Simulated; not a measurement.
## rock-salt TiN (1 1 1) on diamond (1 1 1) (film strained to the substrate, faces as cut)

A periodic stack without vacuum, rock-salt TiN (1 1 1) on diamond (1 1 1) (film strained to the substrate, faces as cut): substrate slab C56, film N12Ti12, surface cells [[-2, 2], [-2, 0]] and [[1, -2], [2, -1]], film strained by -2.9 and -2.9 %, faces C/C and N/Ti as cut (like faces can put a slab off its formula). Both diamond faces are cut through the closely spaced double layers, which leaves three broken bonds on each outer C atom before relaxation, not the one of the usual (1 1 1) cleavage face.

The start was prepared with a machine-learned potential, and the result is one local minimum, with the in-plane cell held and forces under 0.04 eV/Å; the film can end far from its bulk form.

Calculation: PBE (plane waves to 420 eV, PAW). No spin–orbit coupling; the runs are not spin-polarised; PBE gaps are too small against experiment. Its k-point mesh 6×6×1, Fermi–Dirac width 0.05 eV.

| Item | Value |
|---|---|
| interface area | 22.1 Å² |
| period | 25.65 Å |
| gaps between the outermost planes at the two interfaces | 0.97 and 1.73 Å |
| C–Ti contacts across the interfaces within 1.22 times the sum of covalent radii | 9, mean 2.38 Å |
| C–N contacts across the interfaces within 1.22 times the sum of covalent radii | 3, mean 1.35 Å |
| estimate of the barrier | withheld, since the two interfaces are unlike |
| slope of the mean potential energy in the substrate | -4.9 MV/cm × e |

```xyz
80
Lattice="5.0507 0.0002 -0.0451 2.5253 4.3743 -0.0176 2.1927 0.5764 25.6332" Properties=species:S:1:pos:R:3 pbc="T T T"
C      1.5924     0.6809     0.8865
C      3.0188     1.3422     0.8676
C      2.8208     2.8957     0.9946
C      4.2563     3.4893     0.8759
C      1.0981     0.9766     2.4032
C      3.5487     1.0270     2.3304
C      2.3541     3.1674     2.4197
C      4.8056     3.2021     2.3267
C      6.1022     3.9210     2.7699
C      3.5859     3.9195     2.9770
C      4.8453     1.7308     2.7773
C      2.3206     1.7280     2.9830
C      6.1166     3.9204     4.3854
C      3.5976     3.9202     4.4770
C      4.8577     1.7298     4.3927
C      2.3319     1.7270     4.4849
C      3.6058     2.4558     4.9634
C      6.1177     2.4628     4.9187
C      2.3425     0.2688     4.9797
C      4.8556     0.2762     4.9279
C      3.6195     2.4546     6.5066
C      6.1324     2.4608     6.4732
C      2.3568     0.2671     6.5204
C      4.8702     0.2742     6.4800
C      1.0901     0.9988     7.0317
C      3.6213     0.9992     7.0227
C      2.3536     3.1878     7.0182
C      4.8820     3.1848     7.0166
C      6.1554     0.9966     8.5361
C      3.6357     0.9987     8.5665
C      7.4178     3.1860     8.5186
C      4.8960     3.1830     8.5643
C      6.1676     3.9145     9.0596
C      3.6286     3.9096     9.0800
C      4.9053     1.7236     9.0789
C      2.3716     1.7304     9.0761
C      6.1818     3.9171    10.6066
C      3.6400     3.9043    10.6305
C      4.9225     1.7209    10.6372
C      2.3856     1.7292    10.6107
C      3.6482     2.4289    11.1371
C      6.2035     2.4675    11.1312
C      2.3821     0.2758    11.1042
C      4.9164     0.2638    11.1633
C      3.6711     2.4003    12.6820
C      6.2312     2.4806    12.7082
C      2.3803     0.2688    12.5975
C      4.9315     0.2590    12.7726
C      6.1999     1.0396    13.1852
C      3.6051     0.9064    13.2527
C      7.5718     3.1765    13.2681
C      4.9219     3.1813    13.0852
C      6.5637     1.1282    14.6656
C      2.8785     0.4781    14.8180
C      8.3909     3.2980    14.7520
C      4.7013     3.4888    14.4793
N      3.3174     0.5422    16.1402
N      8.1178     3.3685    16.0504
N      3.4742     5.9575    15.7899
N      8.3073     3.4262    18.5318
N      5.7701     4.8586    18.5730
N      5.7597     1.9696    18.4797
N      7.4752     4.8768    21.0154
N      7.4767     1.9622    21.0217
N      4.9519     3.4146    21.0337
N      4.1173     1.9544    23.5674
N      6.6789     3.4097    23.4881
N      9.1800     4.8873    23.5591
Ti     7.4439     4.8643    17.2469
Ti     2.4035     1.9251    17.3473
Ti     4.9041     3.4253    17.2774
Ti     4.1119     1.9639    19.7605
Ti     6.6193     3.4110    19.7458
Ti     9.1293     4.9015    19.7175
Ti     8.3367     3.4287    22.2886
Ti     5.8076     4.8792    22.3101
Ti     5.8136     1.9331    22.3044
Ti     7.4680     4.8966    24.7511
Ti     7.4643     1.9684    24.7528
Ti     5.0353     3.3997    24.6455
```
